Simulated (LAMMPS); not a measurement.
Pressure dependence of Au (fcc) at 1740 K, from the melt.

Computed with classical MD, pair style meam, file library.meam (library.meam-Au), run in LAMMPS.

```csv
P (GPa),state,volume,coordination number,self-diffusion coefficient of Au (not corrected for cell size)
0,liquid,19.69 ± 0.01 Å³/atom,10.1 (counted to 3.62 Å),(4.54 ± 0.05) × 10^-5 cm²/s
2,liquid,18.668 ± 0.005 Å³/atom,12.8 (counted to 3.90 Å),(3.79 ± 0.09) × 10^-5 cm²/s
5,liquid,17.785 ± 0.002 Å³/atom,12.8 (counted to 3.82 Å),(2.99 ± 0.03) × 10^-5 cm²/s
```

Caution: the potential MEAM library.meam-Au is a first-neighbour MEAM set with a 4 Å cutoff, used here without a parameter file and away from the static properties it was fitted to.

Caution (rows 2; 5): a run this short can hold a crystal over, or a liquid under, the potential's own melting point, which these runs don't give.

Estimate the isothermal bulk modulus at zero pressure. A parabola P(ln V) through the three points gives −dP/d ln V = 25 GPa at zero pressure.

The coordination numbers are counted to different distances, so they don't compare directly: much of the step from 10.1 to 12.8 comes from counting to 3.90 Å instead of 3.62 Å, not from the pressure.

States go by the mean squared displacement: a species diffuses where it passes 1.5 Å², still rises and gives D over 1e-6 cm²/s; a crystal has left its structure where atoms lie 0.35 Å off their sites on average or a cubic box changes its shape by 3 %, or the axial ratios of another lie 8 % off the starting cell's, which the potential's own relaxation can also do.

Errors of D are the spread over four groups of atoms in one short run; a floor of about 5 %, a picked value, is safer.

Uncertainties are statistical and leave out the potential's own error.
